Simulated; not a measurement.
## Pressure series in K2Se

The parent structure is K$_{2}$Se in the anti-fluorite structure (space group Fm-3m, No. 225; a = 7.610 Å).

Cell and atoms are relaxed at each pressure.

Method: PBEsol/PAW, spin-orbit coupling left out.

Notes on the quantities. enthalpy: H = E + PV relative to the base's energy.

| case | electron mass | enthalpy | shortest interatomic distance | band gap |
|---|---|---|---|---|
| base | 0.31 mₑ (at Γ) | – | 6.227 bohr | 2.11 eV |
| pressure −2 GPa | 0.32 mₑ (at Γ) | -0.49 eV/atom | 6.578 bohr | 1.77 eV |
| pressure −1 GPa | 0.32 mₑ (at Γ) | -0.24 eV/atom | 6.367 bohr | 1.97 eV |
| pressure 0.3 GPa | 0.31 mₑ (at Γ) | +0.07 eV/atom | 6.193 bohr | 2.14 eV |
| pressure 0.7 GPa | 0.31 mₑ (at Γ) | +0.16 eV/atom | 6.151 bohr | 2.19 eV |
| pressure 1.5 GPa | 0.31 mₑ (at Γ) | +0.33 eV/atom | 6.076 bohr | 2.26 eV |
| pressure 3 GPa | 0.31 mₑ (at Γ) | +0.64 eV/atom | ___ | ___ |
| pressure 5 GPa | 0.31 mₑ (at Γ) | +1.03 eV/atom | 5.847 bohr | 2.50 eV |
| pressure 7.5 GPa | 0.32 mₑ (at Γ) | +1.49 eV/atom | 5.733 bohr | 2.63 eV |
| pressure 10 GPa | 0.32 mₑ (at Γ) | +1.93 eV/atom | 5.640 bohr | 2.73 eV |

### Question
Fill in the withheld entries from the trend.

### Answer

- pressure 3 GPa, shortest interatomic distance: 5.965 bohr
- pressure 3 GPa, band gap: 2.38 eV

Load acts through the strain it causes; cell and atoms are relaxed under it. Effective masses come from finite differences of ±0.01 Å⁻¹. No phonon test of stability was made. Competing high-pressure phases were not computed.
